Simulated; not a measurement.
Band offsets of BaZrO3 less SrZrO3 at a (001) junction, both in the cubic perovskite type (SrZrO3 held in this type, which need not be the stable form; untilted and non-polar, as the cell's symmetry holds it, where a distortion can lie lower) on the lattice of SrZrO3, from a superlattice of five SrO and three BaO planes with ZrO2 planes between them (Ba3Sr5Zr8O24), relaxed at PBE. Every level ran on that geometry; hybrids on coarser meshes.

Methods: PBE (plane waves to 420 eV, PAW); HSE06 (plane waves to 420 eV, PAW). Geometries and values that name no level are of the first. Scalar-relativistic, without spin–orbit coupling; PBE gaps are too small against experiment. Its k-point mesh 6×6×1, Fermi–Dirac width 0.01 eV. HSE06 ran on meshes of its own (5×5×5, 4×4×1); its edges and gaps are taken over the mesh and over extra points off it, mostly where PBE has its edges.

```
level                     valence offset (eV)  conduction offset (eV)  alignment
------------------------  -------------------  ----------------------  ---------
PBE                                     -0.12                       –          –
HSE06 edges, PBE line-up                    ?                       ?          ?
HSE06                                       ?                       ?          –
```

Q: What belongs in the gaps?

A: 
- HSE06 edges, PBE line-up, valence offset (eV): -0.13
- HSE06 edges, PBE line-up, conduction offset (eV): -0.30
- HSE06 edges, PBE line-up, alignment: type II
- HSE06, valence offset (eV): -0.16
- HSE06, conduction offset (eV): -0.33

Against the last row, PBE's valence offset differs by +0.04 eV (PBE less that row).
